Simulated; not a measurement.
## ZnCu2SnS4: element substitutions

Start from ZnCu2SnS4 (space group I-4, No. 82; a = 5.414 Å, c = 10.823 Å).

Each row replaces one element on all its sites; cell and atoms are relaxed.

All numbers come from r2SCAN, PAW, 500 eV (spin-orbit coupling left out), earlier PAW set.

Task: Only one of these keeps a band gap. Which?
A. Sn → Pd
B. Zn → Re
C. S → Cl

Result: C, S → Cl. Computed: Zn → Re: zero; Sn → Pd: zero; S → Cl: 0.61 eV

No phonon test of stability was made. As relaxed here, Cu2ReSnS4, ZnCu2PdS4 and ZnCu2SnCl4 are hypothetical phases, not in the database extracts checked. No Hubbard U is applied. The final runs are not spin-polarised. An odd electron count without spin: Cu2ReSnS4. ZnCu2SnCl4 changed shape or symmetry markedly on relaxing and may have left the parent's structure type. Cu2ReSnS4 and ZnCu2PdS4 have a high density of states at the Fermi level and may be magnetic at this level.
